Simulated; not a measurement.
Consider a 16-atom cell of (Ga,Zn)(As,Se) started in the zinc blende structure, site fractions Ga 0.250, Zn 0.750, As 0.250, Se 0.750, short-range order -0.11 among the nearest mixed sites (0 is random, a negative value favours unlike neighbours), space group Imm2 at the end, an ordered arrangement that its symmetry holds. Its start:

```yaml
crystal:
  lattice:
    - [0.00000, 5.75277, 5.75277]
    - [5.75053, 0.00499, 5.74778]
    - [5.75053, 5.74778, 0.00499]
  atoms:
    - { symbol: Zn, position: [0.01143, 0.99655, 0.98058] }
    - { symbol: Zn, position: [0.00168, 0.00823, 0.50823] }
    - { symbol: Ga, position: [0.01310, 0.49891, 0.99891] }
    - { symbol: Zn, position: [0.01143, 0.48058, 0.49655] }
    - { symbol: Zn, position: [0.49880, 0.00682, 0.99557] }
    - { symbol: Zn, position: [0.48186, 0.00823, 0.50823] }
    - { symbol: Ga, position: [0.48908, 0.49891, 0.99891] }
    - { symbol: Zn, position: [0.49880, 0.49557, 0.50682] }
    - { symbol: Se, position: [0.12551, 0.12693, 0.12374] }
    - { symbol: As, position: [0.12556, 0.12444, 0.62444] }
    - { symbol: As, position: [0.11977, 0.63023, 0.13023] }
    - { symbol: Se, position: [0.12551, 0.62374, 0.62693] }
    - { symbol: Se, position: [0.62382, 0.12693, 0.12374] }
    - { symbol: Se, position: [0.62555, 0.12445, 0.62445] }
    - { symbol: Se, position: [0.62427, 0.62573, 0.12573] }
    - { symbol: Se, position: [0.62382, 0.62374, 0.62693] }
```

The mixing enthalpy is taken against the end members in the zinc blende type, relaxed in the same cell and mesh.

Methods: PBE (plane waves to 420 eV, PAW); HSE06 (plane waves to 420 eV, PAW). Geometries and values that name no level are of the first. Spin–orbit coupling is left out; PBE gaps are too small against experiment. Its k-point mesh 4×4×4, Fermi–Dirac width 0.01 eV. HSE06 ran on meshes of its own (3×3×3); its edges and gaps are taken over the mesh and over extra points off it, mostly where PBE has its edges.

```csv
end member,weight,volume per atom (Å³),PBE gap (eV)
GaAs,0.250,23.70,0.16
ZnSe,0.750,23.56,1.15
```

Task: Predict the alloy's volume, bond lengths, mixing enthalpy and gap.

Result: volume per atom: 23.85 Å³
Se–Zn bonds (within 1.22 times the sum of covalent radii): 2.525 Å on average, from 2.463 to 2.589 (18)
As–Zn bonds (within 1.22 times the sum of covalent radii): 2.392 Å on average, from 2.357 to 2.460 (6)
Ga–Se bonds (within 1.22 times the sum of covalent radii): 2.524 Å on average, from 2.494 to 2.584 (6)
As–Ga bonds (within 1.22 times the sum of covalent radii): 2.459 Å on average, from 2.459 to 2.459 (2)
mixing enthalpy per site of the first mixed sublattice: 141 meV
departure of the mean lattice parameter from Vegard's line: +0.3 %
PBE gap over the mesh and listed points off it: 0.12 eV
HSE06 gap (3×3×3 mesh): 0.55 eV
gap bowing from this cell (PBE): 4.2 eV
gap bowing from this cell (HSE06): 7.4 eV
